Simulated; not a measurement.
The parent structure is TiO$_{2}$ (space group Pbcn, No. 60; a = 4.5794 Å, b = 5.5747 Å, c = 4.9229 Å; a cell from a computed database, its experimental status unchecked). Axes: x, y, z lie along a, b, c of the conventional cell.

(Cell as relaxed with PBE.)

Levels (PAW, earlier PAW set): PBE (420 eV, no spin-orbit coupling); PBEsol (420 eV, scalar-relativistic without spin-orbit coupling).

Each level relaxes its own structure.

```tsv
base	PBE	PBEsol
volume per atom	10.47 Å³	10.14 Å³
```

Now apply this change: compressive biaxial strain of 0.37 % in the plane normal to [001], as in epitaxy on a mismatched substrate; the out-of-plane cell vector and the atoms relax.

```csv
quantity,PBE,PBEsol
out-of-plane strain,+0.31 %,?
shortest interatomic distance,1.874 Å,?
mean in-plane stress (compression positive),+1.2 GPa,?
```

Problem. Predict the PBEsol column.

Solution. 
- out-of-plane strain, PBEsol: +0.32 %
- shortest interatomic distance, PBEsol: 1.867 Å
- mean in-plane stress (compression positive), PBEsol: +1.3 GPa

PBE's shortest interatomic distance lies 0.007 Å above PBEsol's (0.4 %); PBE's in-plane stress lies 0.1 GPa below PBEsol's. Neither level is exact; PBEsol is the comparison here, not a measurement.

Stability against distortions was not tested. All final runs are without spin polarisation. This is not the structure that TiO2 has at room temperature and ambient pressure.
